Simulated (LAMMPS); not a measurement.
LAMMPS 22 Jul 2025, classical MD, analytic bond-order potential (GaAs.bop.table): GaAs, 1000 atoms.

```yaml
task: MD, nve
potential: analytic bond-order potential, GaAs.bop.table
copies_of_the_repeat_unit: 5×5×5
shape (slab and sphere leave vacuum in the box): bulk
steps: 400
timestep: 1 fs
thermo: 50
newton: on (default)
atom_modify sort (bins of 2 Å where set): 1000 (default)
comm_style: brick (default)
box: 28.3 × 28.3 × 28.3 Å
start: generated zinc blende lattice, warmed in an untimed run
```

All runs start from one configuration, warmed at this fixed volume for 300 steps under a thermostat at 100 K. The run at a skin of 2 Å has a mean temperature of 103 K and a mean pressure of 0.6 GPa.

Each setting ran once; only counts and results are compared.

With neigh_modify every 1 delay 0 check yes, skins of 0.1, 0.3, 0.5, 1, 1.5, 2, 3 Å were run. Further schedules:
- skin 1 Å, every 20 delay 0 check no
- skin 0.3 Å, every 20 delay 0 check no
- skin 1 Å, every 10 delay 0 check yes
- skin 2 Å, every 10 delay 0 check yes
- skin 0.3 Å, every 10 delay 0 check yes
- skin 1 Å, every 1 delay 10 check yes
- skin 0.3 Å, every 100 delay 0 check no

A schedule rebuilds too seldom if it shows a dangerous build, rebuilds less often than the check at every step does at that skin, or fails.

Question: Name the settings that rebuild less often than the motion of the atoms asks.

Answer: With the check at every step the rebuilds are 34 at 0.1 Å, 10 at 0.3 Å, 4 at 0.5 Å, 0 at 1 Å, 0 at 1.5 Å, 0 at 2 Å, 0 at 3 Å. Too seldom: skin 0.3 Å, every 10 delay 0 check yes (narrowly, 9 rebuilds against 10); skin 0.3 Å, every 100 delay 0 check no (4 against 10).

| setting | rebuilds | dangerous builds | list entries an atom | change of the total energy (meV/atom) |
|---|---|---|---|---|
| skin 0.1 Å, every 1 delay 0 check yes | 34 | — | 4.00 | under 0.001 |
| skin 0.3 Å, every 1 delay 0 check yes | 10 | — | 8.02 | under 0.001 |
| skin 0.5 Å, every 1 delay 0 check yes | 4 | — | 16.0 | under 0.001 |
| skin 1 Å, every 1 delay 0 check yes | 0 | — | 23.1 | under 0.001 |
| skin 1.5 Å, every 1 delay 0 check yes | 0 | — | 28.0 | under 0.001 |
| skin 2 Å, every 1 delay 0 check yes | 0 | — | 31.8 | under 0.001 |
| skin 3 Å, every 1 delay 0 check yes | 0 | — | 46.0 | under 0.001 |
| skin 1 Å, every 20 delay 0 check no | 20 | not counted | 23.1 | under 0.001 |
| skin 0.3 Å, every 20 delay 0 check no | 20 | not counted | 7.98 | under 0.001 |
| skin 1 Å, every 10 delay 0 check yes | 0 | 0 | 23.1 | under 0.001 |
| skin 2 Å, every 10 delay 0 check yes | 0 | 0 | 31.8 | under 0.001 |
| skin 0.3 Å, every 10 delay 0 check yes | 9 | 0 | 7.97 | under 0.001 |
| skin 1 Å, every 1 delay 10 check yes | 0 | 0 | 23.1 | under 0.001 |
| skin 0.3 Å, every 100 delay 0 check no | 4 | not counted | 7.98 | under 0.001 |

Where the energy changes as in the checked runs, the late rebuilds cost nothing that shows in this run. List entries are as LAMMPS prints them (Ave neighs/atom).
